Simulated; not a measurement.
## Input and output of a self-consistent single point for the (110) slab of N2 (cut from a parent of space group no. 205; 16 atoms in the cell) (unnamed code)

Method: PBE, PAW files (plane waves; the unnamed code).

Input:

Unnamed-code input:
```yaml
crystal:
  lattice:
    - [5.569417, 0.000000, 0.000000]
    - [0.000000, 7.876345, 0.000000]
    - [0.000000, 0.000000, 18.800500]
  atoms:
    - { symbol: N, position: [0.942600, 0.625000, 0.423707] }
    - { symbol: N, position: [0.057400, 0.625000, 0.471727] }
    - { symbol: N, position: [0.442600, 0.875000, 0.367155] }
    - { symbol: N, position: [0.557400, 0.875000, 0.319140] }
    - { symbol: N, position: [0.057400, 0.182400, 0.447717] }
    - { symbol: N, position: [0.942600, 0.067600, 0.447717] }
    - { symbol: N, position: [0.557400, 0.317600, 0.343145] }
    - { symbol: N, position: [0.442600, 0.432400, 0.343145] }
    - { symbol: N, position: [0.942600, 0.125000, 0.632845] }
    - { symbol: N, position: [0.057400, 0.125000, 0.680860] }
    - { symbol: N, position: [0.442600, 0.375000, 0.576293] }
    - { symbol: N, position: [0.557400, 0.375000, 0.528273] }
    - { symbol: N, position: [0.057400, 0.682400, 0.656855] }
    - { symbol: N, position: [0.942600, 0.567600, 0.656855] }
    - { symbol: N, position: [0.557400, 0.817600, 0.552283] }
    - { symbol: N, position: [0.442600, 0.932400, 0.552283] }
basis:
  ecutwfc: 30.9 Ry
kpoints:
  mp_grid:
    grid: [5, 4, 1]
hamiltonian:
  xc: pbe
  pseudopotentials:
    paw: { folder: ./paw }
    kind: paw
scf:
  occupations:
    method: cold
    width: 0.02 Ry
output:
  forces: true
  eigenvalues: true
  stress: true
```

Output (repeated stretches shortened):

```
WARN dft: RAYON_NUM_THREADS=1 ignored (pool sized by the plan → 1); use --threads N
Pseudopotentials: kind: paw
Pseudopotential: N, paw, valence charge 5
Crystal: 16 atoms, lattice volume = 824.715 Å³
Basis set: ecut = 420.4159175005146 eV, 16111 PW (Γ), exchange–correlation on 80×108×256 points (8 copies of the dense FFT grid, shifted against one another)
Bands: 56, of which v1, the nominal top of the filled ones, is band 40 counted from 1 (39 counted from 0)
Symmetry: 2 space group operations
Space group: P21 (ITA 4), of the structure as read, at distance tolerance 9.4e-5 Å
k-points: 9 of 20 (time reversal used)
Initial density: superposition of atomic densities (neutral atoms: chi_scale 0, normalization atom)
Initial wavefunctions: pseudopotential atomic-orbital guess
Eigensolver: davidson
Functional: x = pbe(κ = 0.804, μ = 0.2195149727645171), c = pbe(β = 0.06672455060314922)
SCF iter   1: F=—  HF=-6150.249559 eV  |F-HF|=—  |Δ(HF+E_count)|=         —  Δρ=6.04e-2  dr2=1.57e1  ethr=3.10e-3  ⟨swp⟩=4.4  Hψ=1873  notcnv=0
all-band conjugate gradients solve this SCF's bands
preconditioner: auto → Resta (q_TF=auto, 1.849 Å⁻¹)
SCF iter   2: F=—  HF=-6144.904399 eV  |F-HF|=—  |Δ(HF+E_count)|=    5.35e0  S|Δr|=    0.00e0  Δρ=2.53e-2  dr2=1.95e0  ethr=3.10e-3  ⟨swp⟩=3.0  Hψ=1059  notcnv=0  defer=81
SCF iter   3: F=—  HF=-6144.286815 eV  |F-HF|=—  |Δ(HF+E_count)|=   6.18e-1  S|Δr|=    0.00e0  Δρ=4.57e-3  dr2=5.41e-2  ethr=2.44e-3  ⟨swp⟩=2.2  Hψ=799  notcnv=0  defer=81
SCF iter   4: F=—  HF=-6144.278325 eV  |F-HF|=—  |Δ(HF+E_count)|=   8.49e-3  S|Δr|=    0.00e0  Δρ=1.32e-3  dr2=1.58e-2  ethr=6.76e-5  ⟨swp⟩=2.1  Hψ=911  notcnv=0  defer=81
SCF iter   5: F=—  HF=-6144.275401 eV  |F-HF|=—  |Δ(HF+E_count)|=   2.92e-3  S|Δr|=    0.00e0  Δρ=2.71e-4  dr2=5.24e-4  ethr=1.98e-5  ⟨swp⟩=2.0  Hψ=746  notcnv=0  defer=81
SCF iter   6: F=—  HF=-6144.275437 eV  |F-HF|=—  |Δ(HF+E_count)|=   3.61e-5  S|Δr|=    0.00e0  Δρ=1.01e-4  dr2=3.74e-5  ethr=6.55e-7  ⟨swp⟩=2.1  Hψ=707  notcnv=0  defer=81
SCF iter   7: F=—  HF=-6144.275287 eV  |F-HF|=—  |Δ(HF+E_count)|=   1.50e-4  S|Δr|=    0.00e0  Δρ=2.39e-5  dr2=4.16e-6  ethr=4.68e-8  ⟨swp⟩=2.0  Hψ=719  notcnv=0  defer=81
SCF iter   8: F=—  HF=-6144.275287 eV  |F-HF|=—  |Δ(HF+E_count)|=   3.93e-7  S|Δr|=    0.00e0  Δρ=1.38e-5  dr2=1.55e-6  ethr=5.20e-9  ⟨swp⟩=2.0  Hψ=785  notcnv=0  defer=81
SCF iter   9: F=-6144.275287 eV  HF=-6144.275287 eV  |F-HF|=4.76e-8  |Δ(HF+E_count)|=   2.22e-7  S|Δr|=    0.00e0  Δρ=3.36e-6  dr2=8.56e-8  ethr=1.25e-10  ⟨swp⟩=9.9  Hψ=2669  notcnv=0
SCF 1 converged in 9 iterations: F = -6144.275287 eV  dr2 = 8.56e-8
SCF converged after 9 iterations
Stability not checked (fill_not_monotonic)
Free energy (F): -6144.275287 eV
Harris-Foulkes:  -6144.275287 eV  (|F-HF|=4.76e-8)
Internal energy: -6144.275287 eV  (E = F + TS)
E sigma→0 (E₀):  -6144.275287 eV
Fermi energy:    -4.205929 eV
Step filling:    the computed levels leave a gap of 7.3856 eV = 27.1 smearing widths
--- Per-component energies (eV) ---
  E_band       = -1044.860704
  E_kinetic    = 1963.386399
  E_local      = -20087.115302  (includes V_loc(G=0)·N_el)
  E_nonlocal   = 595.225575
  E_hartree    = 8977.097383
  E_xc         = -907.177067
  E_vxc        = -1143.197606  (∫ρ·V_xc dr)
  E_paw        = -2049.546872  (= ΣΔE_a)
  E_vpaw       = -327.372348  (= ΣTr[D̂ρ^β])
  E_aug_tail   = 0.013280  (compensation charges beyond the density's cutoff)
  E_ewald      = 5363.841316
  E_smearing   = 0.000000  (= −TS)
  E_closure    = 0.000000  (closes the sum)
  Σ components = -6144.275287   (vs F -6144.275287, Δ=0.00e0)
--- Forces (eV/Å), atoms counted from 1 ---
  atom   1  N      0.40776581    -0.00318751     0.55013556
  atom   2  N     -0.40687046     0.00204209    -0.57859792
  atom   3  N      0.37061645     0.00514836    -0.56436934
  atom   4  N     -0.37216323    -0.00242343     0.48942471
  atom   5  N     -0.49157797    -0.69903581    -0.01942128
  atom   6  N      0.49263863     0.69781076    -0.00908497
  atom   7  N     -0.46387233     0.66718749    -0.03783561
  atom   8  N      0.46336365    -0.66688587    -0.04063285
  atom   9  N      0.37061645    -0.00514836     0.56436934
  atom  10  N     -0.37216323     0.00242343    -0.48942471
  atom  11  N      0.40776581     0.00318751    -0.55013556
  atom  12  N     -0.40687046    -0.00204209     0.57859792
  atom  13  N     -0.46387233    -0.66718749     0.03783561
  atom  14  N      0.46336365     0.66688587     0.04063285
  atom  15  N     -0.49157797     0.69903581     0.01942128
  atom  16  N      0.49263863    -0.69781076     0.00908497
  max |Σ_I F_I| component: 1.99e-4 eV/Å
--- Stress (GPa, compression-positive) ---
       -0.200316       0.000000       0.000000
        0.000000      -0.210203      -0.000297
        0.000000      -0.000297      -0.184902
  P = ⅓ Tr σ = -0.1985 GPa (-1.985 kbar)
  The stress holds the Pulay correction. Without it, at fixed plane waves, as pw.x and ABINIT print it: P = -0.2894 GPa
--- Band table (eV; the first three rows and the last of 9) ---
  k-point 0: bands = ["-26.1783", "-26.1644", "-26.1493", "-26.1355", "-26.1175", "-26.1131", "-26.1088", "-26.0984", "-11.7221", "-11.6979", "-11.6880", "-11.6751", "-11.6484", "-11.6166", "-11.5848", "-11.5315", "-9.8185", "-9.8160", "-9.7822", [...]
  k-point 1: bands = ["-26.1748", "-26.1640", "-26.1511", "-26.1359", "-26.1212", "-26.1132", "-26.1070", "-26.0983", "-11.7160", "-11.6960", "-11.6812", "-11.6621", "-11.6469", "-11.6111", "-11.5857", "-11.5422", "-9.8271", "-9.7982", "-9.7957", [...]
  k-point 2: bands = ["-26.1676", "-26.1669", "-26.1533", "-26.1363", "-26.1237", "-26.1138", "-26.1059", "-26.0981", "-11.7099", "-11.6927", "-11.6742", "-11.6506", "-11.6455", "-11.6059", "-11.5702", "-11.5686", "-9.8335", "-9.8013", "-9.7706", [...]
  k-point 8: bands = ["-26.1606", "-26.1599", "-26.1500", "-26.1438", "-26.1168", "-26.1148", "-26.1110", "-26.1074", "-11.7005", "-11.6924", "-11.6787", "-11.6733", "-11.6384", "-11.6237", "-11.6018", "-11.6007", "-9.8386", "-9.8148", "-9.7879", [...]
```

The run converged in 9 iterations.

The starting cell comes from a database of computed structures (which also holds hypothetical and non-ambient phases and stackings), without a prior relaxation at this level. The slab is cut from that crystal, and its faces are unrelaxed. Its lattice was rescaled in the plane by a random factor within 2.5 % of one. Spin polarisation is off, which suits this slab: the cut runs between whole, closed-shell N2 molecules and breaks no bonds. A gap of a slab can lie between surface states.
